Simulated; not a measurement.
The parent structure is a hypothetical form of B built from a prototype, not the icosahedral boron found at ambient pressure (space group Cmce, No. 64; a = 2.9379 Å, b = 5.3244 Å, c = 3.2639 Å).

(Cell as relaxed with PBE.)

Levels (PAW): PBE (420 eV, without spin-orbit coupling); PBEsol (420 eV, scalar-relativistic without spin-orbit coupling).

Each level relaxes its own structure.

| base | PBE | PBEsol |
|---|---|---|
| volume per atom | 6.38 Å³ | 6.30 Å³ |
| band gap | zero | zero |

It is then changed as follows: an isotropic linear strain of +4.48 %; the atoms relax in the strained cell.

```tsv
quantity	PBE	PBEsol
energy relative to the base (free energy F)	+84 meV/atom	+86 meV/atom
largest internal atomic displacement	0.009 Å	0.008 Å
band gap	zero	zero
pressure	-27.3 GPa	-28.1 GPa
```

PBE's energy relative to the base lies 1.3 meV/atom below PBEsol's; PBE's pressure lies 0.8 GPa above PBEsol's; the two agree on the largest internal atomic displacement and band gap. Neither level is exact; PBEsol is the comparison here, not a measurement.

No symmetry-breaking start was tried, so stability is untested.
